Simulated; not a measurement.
Consider this model of amorphous Al26O41H4 on silicon (001). The frame is taken from a snapshot of dynamics held at 300 K (mean kinetic temperature of the stretch 354 K), run with the CHGNet potential and a short-range wall. O atoms were pushed apart under 1.9 Å during the dynamics, to hinder bonds among them. The film was packed at a set density and make-up, and crystal atoms are held in the hot stages. The stretch lasted under a few ps.

```
CELL_PARAMETERS angstrom
      7.73575     0.00000     0.00000
      0.00000     7.73575     0.00000
      0.00000     0.00000    25.92698
ATOMIC_POSITIONS crystal
  Si 0.20623 0.12635 0.99531
  Si 0.23785 0.50881 0.97860
  Si 0.78762 0.22379 0.02042
  Si 0.70726 0.74968 0.00862
  Si 0.24774 0.10868 0.08140
  Si 0.25870 0.55473 0.06801
  Si 0.76163 0.97579 0.06656
  Si 0.74300 0.49317 0.06717
  Si 0.00000 0.00000 0.11706
  Si 0.00000 0.50000 0.11706
  Si 0.50000 0.00000 0.11706
  Si 0.50000 0.50000 0.11706
  Si 0.00000 0.25000 0.16980
  Si 0.00000 0.75000 0.16980
  Si 0.50000 0.25000 0.16980
  Si 0.50000 0.75000 0.16980
  Si 0.25000 0.25000 0.22255
  Si 0.25000 0.75000 0.22255
  Si 0.75000 0.25000 0.22255
  Si 0.75000 0.75000 0.22255
  Si 0.25000 0.00000 0.27529
  Si 0.25000 0.50000 0.27529
  Si 0.75000 0.00000 0.27529
  Si 0.75000 0.50000 0.27529
  Si 0.00000 0.00000 0.32804
  Si 0.00000 0.50000 0.32804
  Si 0.50000 0.00000 0.32804
  Si 0.50000 0.50000 0.32804
  Si 0.90019 0.26282 0.37443
  Si 0.04210 0.74737 0.37764
  Si 0.58059 0.23978 0.37376
  Si 0.52734 0.74820 0.37199
  Si 0.27672 0.17511 0.46687
  Si 0.31584 0.78632 0.42896
  Si 0.84145 0.46433 0.44161
  Si 0.78072 0.73840 0.42055
  Al 0.85754 0.13251 0.64639
  Al 0.45177 0.22164 0.56735
  Al 0.47599 0.81906 0.60060
  Al 0.05042 0.14795 0.74123
  Al 0.78640 0.71342 0.66695
  Al 0.47711 0.45302 0.66027
  Al 0.92394 0.78949 0.77839
  Al 0.35845 0.92754 0.77926
  Al 0.72660 0.74440 0.89109
  Al 0.61644 0.24572 0.73820
  Al 0.00743 0.78103 0.96194
  Al 0.28322 0.08805 0.66072
  Al 0.58289 0.92138 0.51019
  Al 0.53172 0.40958 0.92331
  Al 0.26670 0.53225 0.74418
  Al 0.96341 0.05264 0.86322
  Al 0.39725 0.54010 0.52830
  Al 0.61820 0.61265 0.77701
  Al 0.24464 0.25799 0.84025
  Al 0.43990 0.82176 0.95530
  Al 0.93364 0.02276 0.52432
  Al 0.12552 0.41569 0.62490
  Al 0.54415 0.07560 0.85373
  Al 0.90533 0.36235 0.92371
  Al 0.07706 0.75383 0.60728
  Al 0.04377 0.60984 0.50209
  O  0.50849 0.43656 0.59178
  O  0.56911 0.03057 0.57292
  O  0.29530 0.29033 0.96267
  O  0.24927 0.99860 0.72408
  O  0.68459 0.27385 0.96315
  O  0.42432 0.29960 0.49953
  O  0.18135 0.32761 0.77318
  O  0.82468 0.14738 0.71672
  O  0.26185 0.53020 0.67186
  O  0.05180 0.54584 0.94663
  O  0.10391 0.10576 0.49446
  O  0.44533 0.30727 0.86847
  O  0.89622 0.89899 0.64580
  O  0.39307 0.69253 0.78072
  O  0.99995 0.79913 0.54416
  O  0.75604 0.16043 0.86539
  O  0.39422 0.58444 0.93789
  O  0.94540 0.57830 0.63851
  O  0.73194 0.40385 0.78937
  O  0.52541 0.72201 0.53665
  O  0.47469 0.20859 0.67319
  O  0.26824 0.87183 0.62032
  O  0.76466 0.01005 0.48510
  O  0.58109 0.68216 0.64554
  O  0.54344 0.07437 0.78300
  O  0.50466 0.46126 0.72993
  O  0.97976 0.20116 0.98330
  O  0.17703 0.55431 0.57285
  O  0.27427 0.64048 0.47697
  O  0.40500 0.96217 0.46782
  O  0.97907 0.00218 0.79599
  O  0.25245 0.21164 0.59780
  O  0.07726 0.22875 0.67049
  O  0.22724 0.92529 0.96078
  O  0.54100 0.88358 0.89222
  O  0.74456 0.73634 0.82151
  O  0.29182 0.01739 0.83696
  O  0.93975 0.85956 0.90049
  O  0.76042 0.73551 0.73164
  O  0.74580 0.51856 0.89692
  O  0.05800 0.26046 0.87597
  H  0.91856 0.14915 0.58056
  H  0.73838 0.35043 0.82366
  H  0.25875 0.27673 0.42040
  H  0.08997 0.67095 0.75167
```

Calculation: PBE, scalar-relativistic without spin-orbit coupling (plane waves to 420 eV, PAW). Sampling: a 2×2×1 Γ-centred mesh; Fermi-Dirac width 0.05 eV; no spin polarisation.

Task: What static pressure (without the ions' kinetic part) does the frame have on this sampling and cutoff?

Result: 5.6 kbar

Task: What forces act on the atoms?

Result: 
```tsv
atom	Fx	Fy	Fz
Si1	-1.30	-0.30	-0.05
Si2	0.13	-1.73	1.64
Si3	-0.37	1.12	-0.54
Si4	0.85	-0.19	-0.02
Si5	0.36	0.46	-0.17
Si6	-1.11	-0.12	-0.82
Si7	-1.60	-0.14	-0.13
Si8	0.93	-0.01	-0.97
Si9	0.39	-0.34	0.80
Si10	0.20	0.56	-0.19
Si11	0.59	0.05	-0.02
Si12	-0.04	-0.18	0.59
Si13	-0.27	-0.05	0.02
Si14	0.02	-0.08	0.11
Si15	0.02	-0.10	0.08
Si16	0.03	0.07	0.02
Si17	0.21	-0.02	-0.11
Si18	-0.05	-0.08	-0.01
Si19	0.10	0.26	0.26
Si20	0.06	0.09	-0.12
Si21	-0.04	0.31	-0.01
Si22	-0.17	-0.29	-0.10
Si23	0.00	-0.29	-0.17
Si24	-0.12	0.59	-0.21
Si25	0.02	0.54	0.13
Si26	0.49	-0.21	-0.90
Si27	-0.15	0.39	-1.18
Si28	0.03	-1.51	-0.85
Si29	-0.20	-0.73	-0.12
Si30	-0.07	1.00	0.35
Si31	0.76	1.39	0.58
Si32	1.21	-0.07	0.31
Si33	0.99	-1.22	0.61
Si34	-0.95	-0.12	0.29
Si35	0.08	-1.21	0.87
Si36	-0.30	0.17	0.57
Al37	0.42	-0.26	0.72
Al38	0.25	1.98	0.94
Al39	1.18	-0.48	-0.16
Al40	-0.33	0.62	-0.76
Al41	1.40	-0.11	-1.06
Al42	0.60	0.26	-1.52
Al43	-1.87	-0.17	-0.28
Al44	0.68	-0.17	-0.97
Al45	1.43	0.58	-0.66
Al46	0.95	-1.15	0.24
Al47	-0.20	0.24	0.88
Al48	-1.04	0.54	-1.48
Al49	0.96	0.13	-1.76
Al50	2.16	-1.58	0.31
Al51	0.41	-0.78	-1.24
Al52	-1.81	0.23	-0.16
Al53	0.02	-1.49	1.26
Al54	0.71	-0.73	-0.87
Al55	0.67	-0.67	-1.10
Al56	0.38	0.03	0.09
Al57	0.52	-1.10	1.63
Al58	-0.34	-1.30	1.22
Al59	0.60	1.40	-0.09
Al60	-0.80	-0.57	-0.01
Al61	-1.52	-0.10	0.09
Al62	-0.33	0.55	0.54
O63	-0.57	-1.40	-2.25
O64	-0.82	-1.64	0.24
O65	0.38	0.65	-0.26
O66	-1.69	0.07	0.29
O67	-0.31	0.96	-0.53
O68	-1.19	-0.01	1.56
O69	0.23	0.28	0.98
O70	-1.11	0.58	0.53
O71	-0.36	-0.28	0.98
O72	0.15	-0.38	-0.09
O73	2.83	1.49	-1.38
O74	-0.23	-0.67	-0.62
O75	0.94	0.49	-0.83
O76	-0.15	1.20	0.40
O77	-0.59	1.09	-0.93
O78	0.36	-0.66	0.53
O79	-0.30	1.02	0.27
O80	0.63	-0.40	-0.10
O81	-0.73	-0.15	-0.71
O82	0.02	0.85	1.59
O83	1.12	0.11	1.13
O84	0.37	1.03	0.99
O85	-1.00	0.41	-0.24
O86	-1.26	0.68	0.04
O87	-0.01	-0.10	-0.55
O88	0.60	-0.31	0.46
O89	1.15	0.10	-0.41
O90	1.14	0.11	-2.56
O91	-0.67	-0.49	0.15
O92	-2.35	1.64	-0.82
O93	0.84	-0.26	-0.59
O94	-0.37	0.17	0.00
O95	0.12	-0.74	0.69
O96	-0.48	0.93	-0.03
O97	-0.16	-0.75	1.31
O98	0.72	0.52	0.97
O99	-0.83	1.69	1.30
O100	-0.39	0.04	-0.67
O101	0.31	-0.58	1.00
O102	-1.19	-1.08	1.23
O103	-0.29	0.23	1.04
H104	-0.21	-0.13	-0.48
H105	0.35	-0.23	0.21
H106	-0.36	-0.19	-0.70
H107	-0.49	0.19	0.54
```
(forces in eV/Å)
